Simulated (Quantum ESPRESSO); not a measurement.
Quantum ESPRESSO run on H2MgO8Se2 (P2_1/c, 26 atoms in the cell): self-consistent single point

Computed with PBEsol, GBRV 1.5 ultrasoft (PBESOL) pseudopotentials (plane waves; Quantum ESPRESSO).

Input as run:

```fortran
&CONTROL
   calculation = 'scf'
   prefix = 'pwscf'
   outdir = './out'
   pseudo_dir = './'
   tprnfor = .true.
   tstress = .true.
/
&SYSTEM
   ibrav = -12
   celldm(1) = 9.36549590
   celldm(2) = 1.6973038981
   celldm(3) = 1.6273607493
   celldm(5) = -0.4804449471
   nat = 26
   ntyp = 4
   ecutwfc = 40
   ecutrho = 200
   occupations = 'smearing'
   smearing = 'methfessel-paxton'
   degauss = 0.0147
/
&ELECTRONS
   conv_thr = 1e-8
/
ATOMIC_SPECIES
H      1.0080  h_pbesol_v1.4.uspp.F.UPF
Mg    24.3050  mg_pbesol_v1.4.uspp.F.UPF
O     15.9990  o_pbesol_v1.2.uspp.F.UPF
Se    78.9710  se_pbesol_v1.uspp.F.UPF
ATOMIC_POSITIONS {angstrom}
H    -0.43629900    4.18068945    6.22458408
H    -0.42002900    8.38661445    4.38550242
H     1.51741600    4.23116055    0.84880692
H     1.50114600    0.02523555    2.68788858
Mg    0.00000000    0.00000000    0.00000000
Mg   -1.93744500    4.20592500    3.53669550
O    -0.38867457    5.44583169    3.85782745
O    -0.46765343    1.23990669    6.75225905
O     1.46979157    2.96601831    3.21556355
O     1.54877043    7.17194331    0.32113195
O     0.41503586    7.24764996    5.52997708
O    -1.27136386    3.04172496    5.08010942
O     0.66608114    1.16420004    1.54341392
O     2.35248086    5.37012504    1.99328158
O     2.01492368    5.27431407    4.92095812
O    -2.87125168    1.06838907    5.68912838
O    -0.93380668    3.13753593    2.15243288
O     3.95236868    7.34346093    1.38426262
O    -0.08858209    4.93355002    6.42759040
O    -0.76774590    0.72762503    4.18249610
O     1.16969909    3.47829998    0.64580060
O     1.84886291    7.68422498    2.89089490
Se    0.52585747    5.72973163    5.10621023
Se   -1.38218547    1.52380663    5.50387627
Se    0.55525953    2.68211837    1.96718077
Se    2.46330247    6.88804337    1.56951473
K_POINTS {automatic}
5 3 3  0 0 0
```

Output, abridged:

```
     G-vector sticks info
     --------------------
     sticks:   dense  smooth     PW     G-vecs:    dense   smooth      PW
     Sum        2377    1885    535                95059    67955   10329

     bravais-lattice index     =          -12
     lattice parameter (alat)  =       9.3655  a.u.
     unit-cell volume          =    1989.9754 (a.u.)^3
     number of atoms/cell      =           26
     number of atomic types    =            4
     number of electrons       =       144.00
     number of Kohn-Sham states=           86
     kinetic-energy cutoff     =      40.0000  Ry
     charge density cutoff     =     200.0000  Ry
     scf convergence threshold =      1.0E-08
     mixing beta               =       0.7000
     number of iterations used =            8  plain     mixing
     Exchange-correlation= SLA  PW   PSX  PSC
                           (   1   4  10   8   0   0   0)

     crystal axes: (cart. coord. in units of alat)
               a(1) = (   1.000000   0.000000   0.000000 )
               a(2) = (   0.000000   1.697304   0.000000 )
               a(3) = (  -0.781857   0.000000   1.427236 )

     reciprocal axes: (cart. coord. in units 2 pi/alat)
               b(1) = (  1.000000 -0.000000  0.547812 )
               b(2) = (  0.000000  0.589170 -0.000000 )
               b(3) = (  0.000000  0.000000  0.700655 )

     ./h_pbesol_v1.4.uspp.F.UPF
     Pseudo is Ultrasoft, Zval =  1.0
     Using radial grid of  615 points,  2 beta functions with:
     Q(r) pseudized with  8 coefficients,  rinner =    0.700

     ./mg_pbesol_v1.4.uspp.F.UPF
     Pseudo is Ultrasoft, Zval = 10.0
     Using radial grid of  821 points,  7 beta functions with:
     Q(r) pseudized with  8 coefficients,  rinner =    1.200   1.200   1.200
                                                       1.200   1.200

     ./o_pbesol_v1.2.uspp.F.UPF
     Pseudo is Ultrasoft + core correction, Zval =  6.0
   [... lines left out ...]
        k(    4) = (   0.0000000   0.1963899   0.2335517), wk =   0.1777778
        k(    5) = (   0.2000000   0.0000000   0.1095624), wk =   0.0888889
        k(    6) = (   0.2000000   0.0000000   0.3431141), wk =   0.0888889
        k(    7) = (   0.2000000   0.0000000  -0.1239892), wk =   0.0888889
        k(    8) = (   0.2000000   0.1963899   0.1095624), wk =   0.1777778
        k(    9) = (   0.2000000   0.1963899   0.3431141), wk =   0.1777778
        k(   10) = (   0.2000000   0.1963899  -0.1239892), wk =   0.1777778
        k(   11) = (   0.4000000   0.0000000   0.2191249), wk =   0.0888889
        k(   12) = (   0.4000000   0.0000000   0.4526766), wk =   0.0888889
        k(   13) = (   0.4000000   0.0000000  -0.0144268), wk =   0.0888889
        k(   14) = (   0.4000000   0.1963899   0.2191249), wk =   0.1777778
        k(   15) = (   0.4000000   0.1963899   0.4526766), wk =   0.1777778
        k(   16) = (   0.4000000   0.1963899  -0.0144268), wk =   0.1777778

     Dense  grid:    95059 G-vectors     FFT dimensions: (  45,  72,  72)

     Smooth grid:    67955 G-vectors     FFT dimensions: (  40,  72,  64)

     Initial potential from superposition of free atoms

     starting charge     143.3992, renormalised to     144.0000
     Self-consistent Calculation

     iteration #  1     ecut=    40.00 Ry     beta= 0.70
     Davidson diagonalization with overlap
     ethr =  1.00E-02,  avg # of iterations =  3.2

     total energy              =    -940.27566708 Ry
     estimated scf accuracy    <       6.26409980 Ry

     iteration #  2     ecut=    40.00 Ry     beta= 0.70
     Davidson diagonalization with overlap
     ethr =  4.35E-03,  avg # of iterations =  3.0

     total energy              =    -942.01093522 Ry
     estimated scf accuracy    <       5.77266289 Ry

     iteration #  3     ecut=    40.00 Ry     beta= 0.70
     Davidson diagonalization with overlap
     ethr =  4.01E-03,  avg # of iterations =  2.0

     total energy              =    -943.07658625 Ry
     estimated scf accuracy    <       0.10215700 Ry

   [... 6 blocks of this kind left out ...]

     iteration # 10     ecut=    40.00 Ry     beta= 0.70
     Davidson diagonalization with overlap
     ethr =  7.73E-10,  avg # of iterations =  2.0

     total energy              =    -943.11104404 Ry
     estimated scf accuracy    <       0.00000013 Ry

     iteration # 11     ecut=    40.00 Ry     beta= 0.70
     Davidson diagonalization with overlap
     ethr =  8.87E-11,  avg # of iterations =  2.7
     End of self-consistent calculation

          k = 0.0000 0.0000 0.0000 (  8523 PWs)   bands (ev):

   -68.8493 -68.8493 -35.8410 -35.8410 -35.8284 -35.8284 -35.8225 -35.8224
   -19.7844 -19.5914 -19.5403 -19.4907 -17.0805 -16.9375 -16.8111 -16.7630
   -15.5212 -15.2472 -15.2200 -15.2007 -15.1502 -15.1464 -15.1316 -15.1035
    -8.1037  -7.7876  -7.2204  -7.1794  -4.9170  -4.6317  -4.5797  -4.5514
    -3.3180  -3.2586  -3.0852  -3.0762  -2.7002  -2.6552  -2.6433  -2.2131
    -2.0072  -1.3792  -1.0452  -0.9804  -0.4677   0.0560   0.0863   0.1118
     0.3128   0.4325   0.5071   0.7099   0.7273   0.8629   0.8680   1.0073
     1.0297   1.2548   1.3224   1.3596   1.3765   1.4667   1.5375   1.6741
     1.7375   1.8998   2.0130   2.1611   2.1701   2.2171   2.3110   2.5890
     7.1524   8.7218   8.7472   8.8104  10.6060  10.7569  10.8322  10.9082
    11.2155  11.2210  11.3059  11.3765  11.8731  12.0290

          k = 0.0000 0.0000 0.2336 (  8510 PWs)   bands (ev):

   -68.8493 -68.8493 -35.8410 -35.8410 -35.8284 -35.8284 -35.8225 -35.8224
   -19.7387 -19.6424 -19.5275 -19.5027 -17.0460 -16.9766 -16.7981 -16.7765
   -15.4476 -15.3105 -15.2071 -15.1767 -15.1758 -15.1394 -15.1336 -15.1197
    -8.0261  -7.8683  -7.2133  -7.1936  -4.8814  -4.7715  -4.5394  -4.5225
    -3.2532  -3.2317  -3.1008  -3.0865  -2.6995  -2.6606  -2.5588  -2.3308
    -1.8700  -1.5625  -1.0448  -1.0426  -0.2541  -0.0508   0.1370   0.3069
     0.3240   0.3585   0.4596   0.7693   0.7769   0.9189   0.9736   1.0098
     1.0991   1.1189   1.1756   1.2518   1.4085   1.5124   1.5142   1.6467
     1.6652   1.8034   1.9321   2.0940   2.1693   2.2174   2.4393   2.5498
     7.6272   8.4137   8.7931   8.8268  10.5828  10.6757  10.7945  10.9391
    11.1175  11.2180  11.3356  11.3750  11.7132  11.8388

   [... 14 blocks of this kind left out ...]

     the Fermi energy is     6.0717 ev

!    total energy              =    -943.11104408 Ry
     estimated scf accuracy    <          3.1E-09 Ry
     smearing contrib. (-TS)   =       0.00000000 Ry
     internal energy E=F+TS    =    -943.11104408 Ry

     The total energy is F=E-TS. E is the sum of the following terms:
   [... lines left out ...]

     convergence has been achieved in  11 iterations

     Forces acting on atoms (cartesian axes, Ry/au):

     atom    1 type  1   force =    -0.18308335   -0.39942064   -0.11228377
     atom    2 type  1   force =     0.18308335   -0.39942064    0.11228377
     atom    3 type  1   force =     0.18308335    0.39942064    0.11228377
     atom    4 type  1   force =    -0.18308335    0.39942064   -0.11228377
     atom    5 type  2   force =     0.00000000    0.00000000    0.00000000
     atom    6 type  2   force =     0.00000000    0.00000000    0.00000000
   [... 15 lines left out ...]
     atom   22 type  3   force =     0.15074564   -0.35779854    0.19040667
     atom   23 type  4   force =    -0.00165500    0.00134455   -0.00274432
     atom   24 type  4   force =     0.00165500    0.00134455    0.00274432
     atom   25 type  4   force =     0.00165500   -0.00134455    0.00274432
     atom   26 type  4   force =    -0.00165500   -0.00134455   -0.00274432

     Total force =     1.308105     Total SCF correction =     0.000124

          total   stress  (Ry/bohr**3)                   (kbar)     P=      235.04
   0.00141967   0.00000000   0.00020169          208.84        0.00       29.67
   0.00000000   0.00220294   0.00000000            0.00      324.06        0.00
   0.00020169   0.00000000   0.00117064           29.67        0.00      172.21

   JOB DONE.
```

The run converged in 11 iterations.

The starting cell comes from a database of published, mostly measured structures (it also holds non-ambient and calculated ones), without a prior relaxation at this level. Its lattice was rescaled by a random factor within 2.5 % of one. The forces are largest on the hydrogen atoms, at about 12 eV/Å, and push them away from their nearest oxygen: the O–H bonds are too short in this unrelaxed geometry. Such squeezed bonds add to the pressure of about 24 GPa, so it doesn't show by itself how far the cell is from its equilibrium volume.

Cost on one core of a shared machine: roughly 7 min.
